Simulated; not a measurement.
## ZnS in the wurtzite structure (space group P6_3mc, No. 186)

```yaml
crystal:
  lattice:
    - [3.84514, 0.00000, 0.00000]
    - [-1.92257, 3.32999, 0.00000]
    - [0.00000, 0.00000, 6.30573]
  atoms:
    - { symbol: Zn, position: [0.66667, 0.33333, 0.99985] }
    - { symbol: Zn, position: [0.33333, 0.66667, 0.49985] }
    - { symbol: S, position: [0.66667, 0.33333, 0.62535] }
    - { symbol: S, position: [0.33333, 0.66667, 0.12535] }
```

The values are results of PBE (plane waves to 420 eV, PAW, without spin-orbit coupling), earlier PAW set, not measurements. k-mesh 10×10×5 (Γ-centred); smearing 0.05 eV (Fermi–Dirac).

| Property | Value |
|---|---|
| Volume per atom | 20.19 Å³ |
| Density | 4.01 g/cm³ |
| Band gap | 2.07 eV, direct at Γ |
| Electron mass (principal values) | 0.16, 0.18, 0.18 mₑ |
| Total energy | -2111.365 eV/atom (σ→0; compares only within this code and set-up) |

Masses are band curvatures over ±0.01 Å⁻¹ around the edge. No phonon test of stability was made.

The program is an electronic-structure code.
